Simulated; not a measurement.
Start from CaF₂ (space group Pmc2_1, No. 26; a = 3.470 Å, b = 4.105 Å, c = 5.876 Å; a cell from a computed database, its experimental status unchecked).

The change: the cell is scaled by 0.9725 in all directions, atoms relaxed at fixed cell.

Levels (PAW): PBEsol (420 eV, scalar-relativistic without spin-orbit coupling); r2SCAN (500 eV, no SOC); HSE06 (420 eV, no spin-orbit coupling).

At the geometry relaxed with PBEsol, these levels gave the following band gaps, in shuffled order: (a) 8.90 eV, (b) 7.31 eV, (c) 6.51 eV.

Q: Match each gap to its level.

A: (a) HSE06; (b) r2SCAN; (c) PBEsol.

Single points use the geometry relaxed with PBEsol. The hybrid gap comes from the SCF mesh plus the semilocal run's edge points and a few special points and is an upper bound. The cells carry an imposed strain or load. Whether these cells are dynamically stable was not tested.
